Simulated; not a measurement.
The starting structures come from a database of crystals and need not be the phases stable at ambient conditions.

 Where the default PAW files enter, the runs use the earlier of the program's two default sets.

Evanescent states of Ba(MgP)₂ (P-3m1, not sure to be the ambient phase, 5 atoms a cell, 25.3 Å³ an atom) along the normal of (001)

Computed with r2SCAN (plane waves, PAW).

No gap correction and no spin-orbit coupling; mid-gap values are interpolated between computed energies.

Energies count from the valence-band top; κ is the least over a 12×12 mesh across the current.

```tsv
E (eV)	κ (1/Å)	where
0.04	0.068	Γ
0.14	0.091	Γ
0.23	0.107	Γ
0.32	0.120	Γ
0.41	[?]	Γ
0.49	[?]	Γ
0.58	[?]	Γ
0.68	[?]	Γ
0.77	[?]	Γ
0.85	[?]	Γ
0.94	[?]	Γ
1.03	0.162	Γ
1.12	0.163	Γ
1.22	0.163	Γ
1.30	0.162	Γ
1.40	0.160	Γ
```

Problem. Complete the blanks.

Solution. 
- 0.41, κ (1/Å): 0.130
- 0.49, κ (1/Å): 0.138
- 0.58, κ (1/Å): 0.145
- 0.68, κ (1/Å): 0.150
- 0.77, κ (1/Å): 0.155
- 0.85, κ (1/Å): 0.158
- 0.94, κ (1/Å): 0.161
